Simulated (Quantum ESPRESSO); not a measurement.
Checking a run of Quantum ESPRESSO on a (001) slab of MoP (cut from a parent of space group no. 187; 6 atoms in the cell). The aim is a self-consistent single point with DFT, PBE, plane waves, PseudoDojo standard norm-conserving (PBE) pseudopotentials.

Cell that was meant: a = 3.2768 Å, b = 3.2768 Å, c = 17.9557 Å, α = 90.00°, β = 90.00°, γ = 120.00°.

Part of the input:

```fortran
   ecutwfc = 80,
   occupations = 'smearing',
   smearing = 'fermi-dirac',
   degauss = 0.2,
/
&ELECTRONS
   conv_thr = 1e-10,
```

Output, abridged:

```
     Message from routine setup:
     using ibrav=0 with symmetry is DISCOURAGED, use correct ibrav instead
     G-vector sticks info
   [... lines left out ...]
        k(    1) = (   0.0000000   0.0000000   0.0000000), wk =   0.0312500
        k(    2) = (   0.0000000   0.1443376   0.0000000), wk =   0.1875000
        k(    3) = (   0.0000000   0.2886751   0.0000000), wk =   0.1875000
   [... 7 lines left out ...]

     Dense  grid:   109099 G-vectors     FFT dimensions: (  36,  36, 200)

     Initial potential from superposition of free atoms

     starting charge      56.9953, renormalised to      57.0000

     negative rho (up, down):  1.451E-07 0.000E+00
     Self-consistent Calculation

     iteration #  1     ecut=    80.00 Ry     beta= 0.30

     Threshold (ethr) on eigenvalues was too large:
     Diagonalizing with lowered threshold

     total energy              =    -466.01211394 Ry
     estimated scf accuracy    <       0.58750536 Ry

     iteration #  2     ecut=    80.00 Ry     beta= 0.30

     total energy              =    -465.49922608 Ry
     estimated scf accuracy    <      19.91791006 Ry

     iteration #  3     ecut=    80.00 Ry     beta= 0.30

     total energy              =    -466.03169596 Ry
     estimated scf accuracy    <       2.75651365 Ry

   [... 15 blocks of this kind left out ...]

     iteration # 19     ecut=    80.00 Ry     beta= 0.30

     total energy              =    -466.18029798 Ry
     estimated scf accuracy    <          3.8E-09 Ry

     iteration # 20     ecut=    80.00 Ry     beta= 0.30
     End of self-consistent calculation

     the Fermi energy is     7.4260 ev

!    total energy              =    -466.18029798 Ry
     estimated scf accuracy    <          4.0E-11 Ry
     smearing contrib. (-TS)   =      -4.40854385 Ry
     internal energy E=F+TS    =    -461.77175413 Ry

     convergence has been achieved in  20 iterations

     Forces acting on atoms (cartesian axes, Ry/au):

     atom    1 type  1   force =     0.00000000    0.00000000   -0.01415028
     atom    2 type  1   force =     0.00000000    0.00000000    0.00805920
     atom    3 type  1   force =     0.00000000   -0.00000000    0.06350888
     atom    4 type  2   force =     0.00000000    0.00000000   -0.09012679
   [... lines left out ...]

     Total force =     0.117282     Total SCF correction =     0.000030

          total   stress  (Ry/bohr**3)                   (kbar)     P=      167.67
   0.00108874  -0.00000000   0.00000000          160.16       -0.00        0.00
  -0.00000000   0.00108874   0.00000000           -0.00      160.16        0.00
   0.00000000   0.00000000   0.00124184            0.00        0.00      182.68

   JOB DONE.
```

Is this run sound? If not, what is wrong?

The run is not sound. The fault is a smearing width that is far too large. A Fermi-Dirac width of 0.2 Ry, which is more than 2 eV, moves electrons far across the Fermi level or the gap, and the free energy and its derivatives carry a large smearing term. To fix it, use a width small against the gap or band features. The run converged in 20 iterations without an error; against the sound input the free energy drops by 6.59 eV/atom and the largest force goes from 2.013 to 2.317 eV/Å. These changes also hang on the band count: the run kept 35 bands for 57 electrons, too few to hold all the states that so wide a smearing fills.

The sound input it was made from differs as follows (other fixes are possible):
```diff
-   degauss = 0.2,
+   degauss = 0.0073499,
```

With that input, the run converged in 20 iterations: free energy E − TS -6303.1784 eV; Fermi level (on the code's own zero) 6.51 eV; pressure averaged over the cell with its vacuum -5.21 GPa; largest force (vector length) 2.013 eV/Å (DFT, PBE, plane waves, PseudoDojo standard norm-conserving (PBE) pseudopotentials).

On the sound input: the starting cell comes from a database of computed structures (which also holds hypothetical and non-ambient phases and stackings), without a prior relaxation at this level. The slab is cut from that crystal, and its faces are unrelaxed. Its lattice was rescaled in the plane by a random factor within 2.5 % of one. Spin polarisation is off; with an odd number of electrons in the cell that forces a metal, and a magnetic state may lie lower. The two faces of this cut differ, and no dipole correction was used. Forces in this geometry exceed 1 eV/Å.
